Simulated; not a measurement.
CdSe (P6_3mc) under biaxial stress in the c plane (compression positive): hole mass along x by PBE with spin-orbit coupling, rigid bands (plane waves, PAW). The unloaded cell, whose axes the loads refer to:

```
CdSe
1.0
    4.30156     0.00000     0.00000
   -2.15078     3.72526     0.00000
    0.00000     0.00000     7.02198
Cd Se
2 2
Cartesian
  0.00000   2.48351  -0.00230
  2.15078   1.24175   3.50869
  0.00000   2.48351   2.63554
  2.15078   1.24175   6.14654
```

```tsv
biaxial stress in the c plane (compression positive) (GPa)	volume per atom (Å³)	hole mass along x (mₑ)
-1.4	28.66	1.24
-0.7	28.39	1.09
0	28.13	0.881
0.7	27.88	0.638
1.4	27.62	?
2.1	27.37	0.407
```

Task: Fit a straight line to ln(hole mass along x) against the load over the rows given, and predict the row at 1.4 GPa.

Result: The means are x̄ = 0.140 GPa and ȳ = -0.2348; Σ(x − x̄)(y − ȳ) = -2.400 and Σ(x − x̄)² = 7.252, so the slope is -33.1 % per GPa, and the rows given lie within 6.2 % of the line. At 1.4 GPa the line gives 0.521 mₑ; the calculation gives 0.489 mₑ, 6.6 % from it, so the trend bends or changes character over this range.

Masses are for dilute carriers at 300 K, harmonic means over directions unless an axis is named. Stresses and pressures are the targets of the relaxation. The structure type is held at every load. Geometry: cell and atoms relaxed with PBEsol.
